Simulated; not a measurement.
For CsCl-type AlPd, PBEsol (plane waves, PAW) gives:

* **lattice parameter a**: 3.042 Å
* **bulk modulus**: 171 GPa
* **cohesive energy**: 5.02 eV/atom

Task: What does r²SCAN (PAW) give for the same quantities?

Result: 
- lattice constant a: 3.052 Å (increases by 0.3 %)
- bulk modulus: 170 GPa (stays essentially unchanged)
- cohesive energy: 4.73 eV/atom (falls by 0.29 eV/atom)

Changes are worked out from the printed values.

Unless a cell is named, each level is at its own relaxed cell (PBEsol 14.08, r²SCAN 14.21 Å³/atom).

Caveats: the bulk modulus is −V dP/dV from two relaxed cells at ±2 % in volume (PBEsol, r²SCAN); the relaxation could not lower the start's symmetry, so the cell can be a saddle point above a distorted one (PBEsol, r²SCAN). The program's density-functional and Hartree–Fock values are scalar-relativistic unless marked +SOC, with PAW data made under PBE.
